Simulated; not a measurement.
Cell and atoms of molten Hf18O38Si: The frame is taken from the liquid, at a set temperature of 3300 K (mean kinetic temperature of the stretch 3192 K), run with the CHGNet potential and a short-range wall. O atoms were pushed apart under 1.9 Å during the dynamics, to hinder bonds among them. The volume is set by the preparation, not predicted. It is a model cell: composition and starting density were chosen by hand, and all elements were melted together. The stretch lasted under a few ps.

```
CELL_PARAMETERS angstrom
      9.05510     0.00000     0.00000
      0.00000     9.05510     0.00000
      0.00000     0.00000     9.05510
ATOMIC_POSITIONS crystal
  Hf 0.51994 0.22457 0.02538
  Hf 0.13363 0.26216 0.23853
  Hf 0.87724 0.62440 0.33589
  Hf 0.31308 0.93028 0.10956
  Hf 0.11984 0.61433 0.13467
  Hf 0.96738 0.95598 0.94347
  Hf 0.72453 0.69503 0.93653
  Hf 0.70986 0.96665 0.22806
  Hf 0.24852 0.36530 0.87850
  Hf 0.46875 0.79926 0.50851
  Hf 0.58393 0.52557 0.64732
  Hf 0.39093 0.14052 0.52299
  Hf 0.54439 0.54740 0.17360
  Hf 0.07528 0.64152 0.69010
  Hf 0.02200 0.00386 0.51369
  Hf 0.70691 0.05990 0.72776
  Hf 0.83448 0.34945 0.95145
  Hf 0.72806 0.27450 0.42624
  O  0.97842 0.16129 0.33570
  O  0.03659 0.37598 0.03803
  O  0.55278 0.13435 0.35885
  O  0.55184 0.99293 0.07725
  O  0.72518 0.78887 0.37395
  O  0.32372 0.29648 0.40734
  O  0.70265 0.21915 0.15944
  O  0.18455 0.03342 0.98764
  O  0.65966 0.73381 0.64017
  O  0.39598 0.90055 0.33220
  O  0.50955 0.97832 0.65393
  O  0.46585 0.77172 0.96050
  O  0.59224 0.29105 0.58770
  O  0.68143 0.49491 0.03164
  O  0.29412 0.74402 0.67315
  O  0.76978 0.87258 0.84052
  O  0.69959 0.72830 0.12509
  O  0.16055 0.41531 0.68385
  O  0.94155 0.09222 0.78298
  O  0.91033 0.60354 0.06780
  O  0.29385 0.14427 0.18439
  O  0.20701 0.08862 0.58840
  O  0.83945 0.47944 0.78504
  O  0.82236 0.47724 0.53511
  O  0.47197 0.57085 0.48144
  O  0.41402 0.52170 0.78419
  O  0.09378 0.58117 0.37102
  O  0.32011 0.65120 0.19041
  O  0.37254 0.19798 0.86837
  O  0.39398 0.39292 0.13075
  O  0.90438 0.95812 0.16391
  O  0.81715 0.08557 0.53699
  O  0.00652 0.79362 0.56766
  O  0.70350 0.22252 0.86628
  O  0.68594 0.46708 0.30908
  O  0.22913 0.56932 0.92943
  O  0.01449 0.77841 0.83926
  O  0.10072 0.83268 0.14488
  Si 0.35970 0.66782 0.85804
```

Method: PBE, scalar-relativistic without spin-orbit coupling (plane waves to 420 eV, PAW). Sampling: the zone centre alone; Fermi-Dirac width 0.1 eV; no spin polarisation.

**Question.** What static pressure (without the ions' kinetic part) does the frame have on this sampling and cutoff?

**Answer.** 9.58 GPa

**Question.** Which atoms bear the largest forces, and how large is the r.m.s. force component?

**Answer.** O35 (7.34 eV/Å along [-0.40, 0.43, 0.81]), Hf13 (7.11 eV/Å along [-0.68, 0.37, 0.64]), Hf7 (6.68 eV/Å along [0.40, -0.40, -0.83]), O32 (6.19 eV/Å along [-0.25, -0.71, -0.65]), O40 (6.05 eV/Å along [-0.88, -0.45, 0.12]), Hf12 (6.03 eV/Å along [0.80, 0.49, -0.33]), Hf17 (5.92 eV/Å along [0.57, 0.73, 0.37]), Hf11 (5.79 eV/Å along [0.88, -0.25, -0.41]). The r.m.s. component is 2.24 eV/Å.
